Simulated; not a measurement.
## fcc Al (1 1 0) on alpha cristobalite (1 0 0), 1 O added to 3 surface sites at each interface (film strained to the substrate, faces as cut)

A periodic stack without vacuum, fcc Al (1 1 0) on alpha cristobalite (1 0 0), 1 O added to 3 surface sites at each interface (film strained to the substrate, faces as cut): substrate slab Si12O22, film Al24O2, surface cells [[0, 1], [-1, 0]] and [[-1, 2], [-1, -1]], film strained by +1.4 and +2.7 %, faces OSi/OSi and Al/Al as cut (like faces can put a slab off its formula).

The start was prepared with a machine-learned potential, and the result is one local minimum, with the in-plane cell held and force components under 0.04 eV/Å; the film can end far from its bulk form.

Computed with PBE (plane waves to 420 eV, PAW). No spin–orbit coupling; the runs are not spin-polarised; PBE gaps are too small against experiment. Its k-point mesh 4×5×1, Fermi–Dirac width 0.05 eV.

- interface area = 36.1 Å²
- period = 27.51 Å
- gaps between the outermost planes at the two interfaces = 2.15 and 1.70 Å
- Al–Si contacts across the interfaces within 1.22 times the sum of covalent radii = 4, mean 2.50 Å

```yaml
crystal:
  lattice:
    - [7.09875, -0.00016, 0.04416]
    - [-0.00105, 5.07987, 0.17997]
    - [1.95819, -0.70872, 27.51813]
  atoms:
    - { symbol: Si, position: [0.68614, 0.95719, 0.12144] }
    - { symbol: Si, position: [0.22848, 0.37377, 0.01340] }
    - { symbol: Si, position: [0.44110, 0.45670, 0.11035] }
    - { symbol: Si, position: [0.95608, 0.87368, 0.02461] }
    - { symbol: O, position: [0.85881, 0.91918, 0.07979] }
    - { symbol: O, position: [0.51144, 0.76115, 0.11221] }
    - { symbol: O, position: [0.37173, 0.40343, 0.05670] }
    - { symbol: O, position: [0.61625, 0.26155, 0.11969] }
    - { symbol: O, position: [0.13768, 0.07499, 0.01597] }
    - { symbol: O, position: [0.75319, 0.89996, 0.17545] }
    - { symbol: O, position: [0.04578, 0.57371, 0.02355] }
    - { symbol: O, position: [0.26637, 0.40657, 0.15043] }
    - { symbol: Si, position: [0.63480, 0.94640, 0.30552] }
    - { symbol: Si, position: [0.15661, 0.34390, 0.20287] }
    - { symbol: Si, position: [0.39449, 0.44548, 0.29556] }
    - { symbol: Si, position: [0.90961, 0.84225, 0.21412] }
    - { symbol: O, position: [0.82157, 0.88583, 0.26957] }
    - { symbol: O, position: [0.46245, 0.75137, 0.29399] }
    - { symbol: O, position: [0.29291, 0.39140, 0.24616] }
    - { symbol: O, position: [0.57588, 0.25109, 0.29694] }
    - { symbol: O, position: [0.09034, 0.03714, 0.20361] }
    - { symbol: O, position: [0.68100, 0.90486, 0.36196] }
    - { symbol: O, position: [0.97368, 0.53614, 0.20920] }
    - { symbol: O, position: [0.25448, 0.39339, 0.34369] }
    - { symbol: Si, position: [0.57983, 0.93678, 0.48378] }
    - { symbol: Si, position: [0.09646, 0.33510, 0.38777] }
    - { symbol: Si, position: [0.34159, 0.41370, 0.47835] }
    - { symbol: Si, position: [0.85201, 0.83088, 0.39560] }
    - { symbol: O, position: [0.77868, 0.84938, 0.45339] }
    - { symbol: O, position: [0.41413, 0.72124, 0.47371] }
    - { symbol: O, position: [0.17771, 0.38277, 0.44034] }
    - { symbol: O, position: [0.52145, 0.22256, 0.46020] }
    - { symbol: O, position: [0.02928, 0.03050, 0.38399] }
    - { symbol: O, position: [0.91754, 0.53129, 0.38308] }
    - { symbol: Al, position: [0.25925, 0.74924, 0.62188] }
    - { symbol: Al, position: [0.59169, 0.46933, 0.61642] }
    - { symbol: Al, position: [0.89501, 0.14339, 0.62821] }
    - { symbol: Al, position: [0.20945, 0.30379, 0.56190] }
    - { symbol: Al, position: [0.56350, 0.97737, 0.57417] }
    - { symbol: Al, position: [0.93725, 0.71466, 0.56796] }
    - { symbol: Al, position: [0.88699, 0.09048, 0.73059] }
    - { symbol: Al, position: [0.22155, 0.75702, 0.72103] }
    - { symbol: Al, position: [0.55537, 0.43351, 0.72223] }
    - { symbol: Al, position: [0.90235, 0.62297, 0.67245] }
    - { symbol: Al, position: [0.24351, 0.26029, 0.66879] }
    - { symbol: Al, position: [0.56679, 0.93607, 0.67680] }
    - { symbol: Al, position: [0.51942, 0.43056, 0.82730] }
    - { symbol: Al, position: [0.85079, 0.99352, 0.84319] }
    - { symbol: Al, position: [0.19561, 0.75452, 0.81752] }
    - { symbol: Al, position: [0.54401, 0.93085, 0.78050] }
    - { symbol: Al, position: [0.86862, 0.57461, 0.77602] }
    - { symbol: Al, position: [0.21047, 0.25801, 0.77174] }
    - { symbol: Al, position: [0.12958, 0.75838, 0.91223] }
    - { symbol: Al, position: [0.43142, 0.44282, 0.93629] }
    - { symbol: Al, position: [0.76072, 0.87037, 0.95168] }
    - { symbol: Al, position: [0.16328, 0.26154, 0.87263] }
    - { symbol: Al, position: [0.48184, 0.95947, 0.88588] }
    - { symbol: Al, position: [0.81479, 0.47422, 0.88553] }
    - { symbol: O, position: [0.00615, 0.07035, 0.56682] }
    - { symbol: O, position: [0.67920, 0.52453, 0.94494] }
```
